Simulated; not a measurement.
For ScPdN₂ (model structure, started from the PtCoO2 type, R-3m, No. 166, 4 atoms in the cell), LDA (PAW) gives:

* **lattice parameter a**: 3.183 Å
* **lattice parameter c**: 17.635 Å
* **bulk modulus B0**: 133 GPa
* **cohesive energy**: 5.77 eV/atom

Problem. What does r²SCAN (PAW) give for the same quantities?

Solution. 
- lattice constant a: 3.254 Å (increases by 2.2 %)
- lattice parameter c: 17.838 Å (goes up by 1.2 %)
- bulk modulus: 124 GPa (falls by 6.8 %)
- cohesive energy: 4.64 eV/atom (falls by 1.13 eV/atom)

Changes are worked out from the printed values.

Unless a cell is named, each level is at its own relaxed cell (LDA 12.90, r²SCAN 13.63 Å³/atom).

Caveats: the bulk modulus is −V dP/dV from two relaxed cells at ±2 % in volume (LDA, r²SCAN). The program's density-functional and Hartree–Fock values are scalar-relativistic unless marked +SOC, with PAW data made under PBE.

A model structure was made by putting elements into a prototype or built by hand; it is no filed structure, need not be a known phase, and can be a saddle point held by its symmetry.
